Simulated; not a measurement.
A computed series for TiPbO3: pressure series

The reference is TiPbO$_{3}$ in the cubic perovskite structure (space group Pm-3m, No. 221; a = 3.966 Å).

Cell and atoms are relaxed at each pressure.

Level of theory: plane-wave PAW DFT at the PBE level (unnamed code 420 eV), without spin-orbit coupling.

Candidates:
(a) P = 3 GPa
(b) P = 50 GPa
(c) P = −1 GPa
(d) P = 15 GPa
(e) P = 75 GPa

Before the change:

```
Item       Result
--------  -------
Band gap  1.66 eV
```

Task: Order them by band gap, lowest first.

Result: (e) P = 75 GPa (1.06 eV), (b) P = 50 GPa (1.27 eV), (d) P = 15 GPa (1.55 eV), (a) P = 3 GPa (1.64 eV), (c) P = −1 GPa (1.66 eV)

With Pb present, leaving out spin-orbit coupling can shift gaps and masses markedly. No symmetry-breaking start was tried, so stability is untested. So far from ambient conditions the real material may have changed phase. Run without spin polarisation: TiPbO3.
